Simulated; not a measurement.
Given:

```
CELL_PARAMETERS angstrom
      3.96823     0.00000     0.00000
      0.00000     3.96823     0.00000
      0.00000     0.00000     3.97780
ATOMIC_POSITIONS crystal
  Ba 0.00000 0.00000 0.00000
  Ti 0.50000 0.50000 0.50000
  O  0.00000 0.50000 0.50000
  O  0.50000 0.50000 0.00000
  O  0.50000 0.00000 0.50000
```

No spin polarisation.

Computed with plane-wave PAW DFT at the PBEsol level (unnamed code 420 eV), no spin-orbit coupling, earlier PAW set. Settings: 8×8×8 k-points, 0.05 eV Fermi–Dirac smearing.

**Question.** What space group does the calculation give?

**Answer.** P4/mmm (No. 123).

**Question.** Predict the smallest direct gap.

**Answer.** 1.89 eV.

**Question.** What gap character does the calculation give?

**Answer.** Indirect, A → Γ.

Load acts through the strain it causes; cell and atoms are relaxed under it. Stability under load was not tested beyond the relaxation. All final runs are without spin polarisation. The cell was made from BaTiO3 in the cubic perovskite structure (space group Pm-3m, No. 221) by this change: uniaxial stress, 0.5 GPa tension along z. Many cubic perovskites are stable only at high temperature; tilts and polar distortions were not tested. This is not the structure that BaTiO3 has at room temperature and ambient pressure.
